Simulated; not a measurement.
Surface energy of the (21-30) surface of 2H silicon carbide (a metastable polymorph) in its 1x1 cell (cut with top plane C + Si, bottom plane C + Si), relaxed from an ideal cut (the real face may reconstruct), outermost plane spacing 0.34 Å in the ideal cut, worked from total energies, which count from the potentials' own zero.

Computed with PBE (plane waves to 420 eV, PAW).

Set-up: 48 atoms, C24Si24, 11.5 Å thick at the start; mesh 5x3x1; 0.025 eV smearing; dipole correction on; all atoms relaxed; symmetry of the start imposed; no spin, no spin-orbit, no U.

| quantity | value |
|---|---|
| slab, C24Si24 | -21278.4643 eV |
| bulk cell, C2Si2, on the slab's in-plane mesh | -1774.3090 eV |
| area of one face | 41.510 Å² |

Problem. What surface energy follows, as the mean over the slab's two faces?

Solution. the slab holds N = 12 bulk cells, so E(slab) − N·E(bulk) = 13.243 eV. Divided by 2A = 83.02 Å² this is 159.5 meV/Å², and with 1 eV/Å² = 16.02 J/m², γ = 2.56 J/m².
